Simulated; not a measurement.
**How a calculation on LiI (Fm-3m, 2 atoms in the cell) responds to its settings**

```
CELL_PARAMETERS angstrom
      0.00000     3.01431     3.01431
      3.01431     0.00000     3.01431
      3.01431     3.01431     0.00000
ATOMIC_POSITIONS crystal
  Li 0.00000 0.00000 0.00000
  I  0.50000 0.50000 0.50000
```

Base run A: LDA (PW92), PAW files made with PBE run with an electronic-structure code, self-consistent single point.

Its settings: basis.ecutwfc = 420 eV; kpoints.mp_grid.grid = 5 5 5; hamiltonian.xc = lda; hamiltonian.pseudopotentials = {kind: paw} (the program's default PAW files); scf.occupations.method = fixed.

The starting cell comes from a database of computed structures (which also holds hypothetical and non-ambient phases and stackings), without a prior relaxation at this level. Its lattice was rescaled by a random factor within 2.5 % of one. Spin-orbit coupling is off. The program's pressure includes its estimate of the finite-basis (Pulay) stress.

ΔF is the free energy per atom less that of run A. 

Runs F, H and K sample the zone at one k-point alone, far too few for such small cells: their shifts come from the k-mesh, not from the supercell.

```json
[
 {"run": "A", "change": "base", "ΔF (meV/atom)": "0.00", "pressure (GPa)": "-2.22", "gap on the mesh (eV)": "4.008", "k-points": "10", "valence electrons": "20"},
 {"run": "B", "change": "2 x 1 x 1 supercell, mesh divided and rounded up; kpoints.mp_grid.grid: 5 5 5 → 3 5 5", "ΔF (meV/atom)": "-0.75", "pressure (GPa)": "-2.24", "gap on the mesh (eV)": "4.009", "k-points": "24", "valence electrons": "40"},
 {"run": "C", "change": "1 x 2 x 1 supercell, mesh divided and rounded up; kpoints.mp_grid.grid: 5 5 5 → 5 3 5", "ΔF (meV/atom)": "-0.75", "pressure (GPa)": "-2.24", "gap on the mesh (eV)": "4.009", "k-points": "24", "valence electrons": "40"},
 {"run": "D", "change": "1 x 1 x 2 supercell, mesh divided and rounded up; kpoints.mp_grid.grid: 5 5 5 → 5 5 3", "ΔF (meV/atom)": "-0.75", "pressure (GPa)": "-2.24", "gap on the mesh (eV)": "4.009", "k-points": "24", "valence electrons": "40"},
 {"run": "E", "change": "2 x 2 x 1 supercell, mesh divided and rounded up; kpoints.mp_grid.grid: 5 5 5 → 3 3 5", "ΔF (meV/atom)": "-1.20", "pressure (GPa)": "-2.25", "gap on the mesh (eV)": "4.009", "k-points": "16", "valence electrons": "80"},
 {"run": "F", "change": "2 x 2 x 1 supercell at the zone centre alone; kpoints.mp_grid.grid: 5 5 5 → 1 1 1", "ΔF (meV/atom)": "976.9", "pressure (GPa)": "7.69", "gap on the mesh (eV)": "3.766", "k-points": "1", "valence electrons": "80"},
 {"run": "G", "change": "2 x 2 x 2 supercell, mesh divided and rounded up; kpoints.mp_grid.grid: 5 5 5 → 3 3 3", "ΔF (meV/atom)": "-1.33", "pressure (GPa)": "-2.25", "gap on the mesh (eV)": "4.009", "k-points": "4", "valence electrons": "160"},
 {"run": "H", "change": "2 x 2 x 2 supercell at the zone centre alone; kpoints.mp_grid.grid: 5 5 5 → 1 1 1", "ΔF (meV/atom)": "384.9", "pressure (GPa)": "2.48", "gap on the mesh (eV)": "3.866", "k-points": "1", "valence electrons": "160"},
 {"run": "I", "change": "3 x 1 x 1 supercell, mesh divided and rounded up; kpoints.mp_grid.grid: 5 5 5 → 2 5 5", "ΔF (meV/atom)": "-0.75", "pressure (GPa)": "-2.24", "gap on the mesh (eV)": "4.009", "k-points": "18", "valence electrons": "60"},
 {"run": "J", "change": "3 x 3 x 1 supercell, mesh divided and rounded up; kpoints.mp_grid.grid: 5 5 5 → 2 2 5", "ΔF (meV/atom)": "-1.20", "pressure (GPa)": "-2.25", "gap on the mesh (eV)": "4.009", "k-points": "9", "valence electrons": "180"},
 {"run": "K", "change": "3 x 3 x 1 supercell at the zone centre alone; kpoints.mp_grid.grid: 5 5 5 → 1 1 1", "ΔF (meV/atom)": "701.8", "pressure (GPa)": "4.78", "gap on the mesh (eV)": "3.846", "k-points": "1", "valence electrons": "180"}
]
```

Run F against A: The free energy goes up by 977 meV/atom, the pressure goes from -2.22 to 7.69 GPa and the gap on the mesh goes from 4.008 to 3.766 eV.

Run G against A: The free energy drops by 1.3 meV/atom, the pressure hardly changes (-2.22 to -2.25 GPa) and the gap on the mesh hardly changes (4.008 to 4.009 eV).

Run K against A: The free energy goes up by 702 meV/atom, the pressure goes from -2.22 to 4.78 GPa and the gap on the mesh goes from 4.008 to 3.846 eV.

Keys are those of the program.
